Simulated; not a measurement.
Ni3Sn4 under a change: biaxial strain +3.03 %, plane normal [001], relaxed out of plane

Take Ni₃Sn₄ (space group C2/m, No. 12; non-magnetic) as the base.

```yaml
crystal:
  lattice:
    - [6.15365, -2.04983, 0.00000]
    - [6.15365, 2.04983, 0.00000]
    - [-1.37363, 0.00000, 5.08993]
  atoms:
    - { symbol: Ni, position: [0.00000, 0.00000, 0.00000] }
    - { symbol: Ni, position: [0.78393, 0.78393, 0.66394] }
    - { symbol: Ni, position: [0.21607, 0.21607, 0.33606] }
    - { symbol: Sn, position: [0.57245, 0.57245, 0.31293] }
    - { symbol: Sn, position: [0.42755, 0.42755, 0.68707] }
    - { symbol: Sn, position: [0.82848, 0.82848, 0.18808] }
    - { symbol: Sn, position: [0.17152, 0.17152, 0.81192] }
```

Cartesian axes are those of the cell as printed.

Perturbation: tensile biaxial strain of 3.03 % in the plane normal to [001], as in epitaxy on a mismatched substrate; the out-of-plane cell vector and the atoms relax.

Method: Kohn–Sham DFT with the PBE functional, run with PAW and 420 eV plane waves, no spin-orbit coupling, earlier PAW set. Γ-centred 11×11×8 mesh, Fermi–Dirac width 0.05 eV.

```tsv
quantity	base	changed	shift
volume per atom	18.34 Å³	19.02 Å³	+0.673 Å³
space group	C2/m (No. 12)	C2/m (No. 12)	–
pressure (mean of the normal stresses, compression positive)	0.0 GPa	-2.9 GPa	-2.9 GPa
band gap	zero	zero	–
out-of-plane strain (rough)	–	-2.34 %	–
mean in-plane stress (compression positive) (rough)	–	-4.4 GPa	–
```

Without a gap, meshes like the base's 11×11×8 leave anisotropic stresses uncertain by several tenths of a GPa, and small strain energies with them. No phonon test of stability was made. Starting moments died away, wholly or in part, for the base; another magnetic solution may exist. All final runs are without spin polarisation.
